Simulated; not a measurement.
This concerns the energy change on adding O to slab B from O2 (gas). Reaction: cell B + 1/2 O2 (gas) → cell A. The sign is products less reactants.

Cell A: a slab of Co (hcp, P6₃/mmc) cut along (0001), 4 atoms, hexagonal cell of 2.49 Å (5.4 Å²), symmetry P3m1, 5.2 Å thick under 16 Å of vacuum, in-plane vectors held at the crystal's; planes from bottom to top: Co × 3 | O, its two faces unlike (dipole correction applied); added, foreign or displaced atoms, above the top plane: O bound to 3 Co at 1.78 Å; against B it holds O more, on a cell with one atom a plane; spin state with PBE: parallel moments, net moment 3.7 μB a cell, k-point mesh 21×21×1.
```
Co3O
1.0
    2.49334     0.00000     0.00000
   -1.24667     2.15929     0.00000
    0.00000     0.00000    21.13764
Co O
3 1
Direct
  0.00000   0.00000   0.37777
  0.33333   0.66667   0.47002
  0.00000   0.00000   0.57271
  0.66667   0.33333   0.62235
```

Cell B: a three-layer slab of Co (hcp, P6₃/mmc) cut along (0001), 3 atoms, hexagonal cell of 2.49 Å (5.4 Å²), symmetry P-6m2, 4.0 Å thick under 16 Å of vacuum, in-plane vectors held at the crystal's; planes from bottom to top: Co × 3; all atoms within 0.5 Å of the crystal's sites, so no reconstruction; a model cell; spin state with PBE: parallel moments, net moment 5.1 μB a cell, k-point mesh 21×21×1.
```yaml
crystal:
  lattice:
    - [2.49334, 0.00000, 0.00000]
    - [-1.24667, 2.15929, 0.00000]
    - [0.00000, 0.00000, 20.02894]
  atoms:
    - { symbol: Co, position: [0.00000, 0.00000, 0.40107] }
    - { symbol: Co, position: [0.33333, 0.66667, 0.50000] }
    - { symbol: Co, position: [0.00000, 0.00000, 0.59893] }
```

Reference: an isolated O2 molecule (triplet) in a box of 11 × 11 × 13 Å.

Computed with an electronic-structure code (plane waves, PAW), the program's default PAW set, cutoff 420 eV, 500 eV for r2SCAN. The structures are at rest with PBE, within the held lattices; other levels are single points on them. Neutral cells; Fermi-Dirac smearing of at most 0.10 eV in the solids, energies taken to zero width. The lattices are those relaxed with PBE or held as stated, so at other levels the solids can be strained, which adds to the spread. A dispersion term (D3(BJ), or D4 for r2SCAN) was computed beside these levels and is taken off wherever the name lacks it. No zero-point or thermal terms. No Hubbard U is applied. No search over spin orders was made beyond those shown. No correction for cell size. The state moves with the level: A has a net moment of 4.1 μB with r2SCAN and 3.7 μB with PBE. Cell A has symmetry P3m1 and got no random move, so less symmetric positions, which may lie lower, weren't tried. Cell B has symmetry P-6m2 and got no random move, so less symmetric positions, which may lie lower, weren't tried.

Problem. Estimate the value that r2SCAN returns for this input.

Solution. -1.88 eV, for cell B + 1/2 O2 (gas) → cell A.

Problem. What do the other levels give, and how wide is the spread?

Solution. 
```
Level  value (eV)  less r2SCAN
-----  ----------  -----------
PBE         -1.70         0.18
```

The levels span 0.18 eV, from r2SCAN (-1.88) to PBE (-1.70).

The program is a first-principles code.
